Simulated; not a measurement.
## Stackings of Y-slab on MoTe2

Shifts are of the upper layer in fractions of its own cell; each row is held in its registry by symmetry or ends near it. The vacuum step is the top level less the bottom one. Sheets (MoTe2 trigonal-prismatic (1H); layers strained to one cell).

Levels used, each named beside its values: PBE+D3(BJ) (plane waves to 420 eV, PAW); PBE (plane waves to 420 eV, PAW); r2SCAN (plane waves to 500 eV, PAW). Geometries and values that name no level are of the first. Spin–orbit coupling is left out; the runs are not spin-polarised; with elements this heavy it can move edges by tenths of an eV. A dipole correction is on.

```csv
registry and contact,space group,spacing (Å),energy over the lowest (meV/Å²),vacuum step (eV)
"antiparallel, shifted by (1/3,2/3), started at 2.9 Å; facing atoms over hollows or bridges",P3m1,2.61,28.5,-0.75
"antiparallel, shifted by (2/3,1/3), started at 2.9 Å; facing atoms over hollows or bridges",P3m1,2.41,3.5,-0.54
"parallel, no shift, started at 2.9 Å; facing atoms over hollows or bridges",P3m1,2.41,0.0,-0.60
"parallel, shifted by (1/3,2/3), started at 2.9 Å; facing Y atop Te",P3m1,3.10,41.4,-0.76
"parallel, shifted by (2/3,1/3), started at 2.9 Å; facing atoms over hollows or bridges",P3m1,2.62,?,-0.72
```

What belongs in the gaps?


- parallel, shifted by (2/3,1/3), started at 2.9 Å; facing atoms over hollows or bridges, energy over the lowest (meV/Å²): 27.3
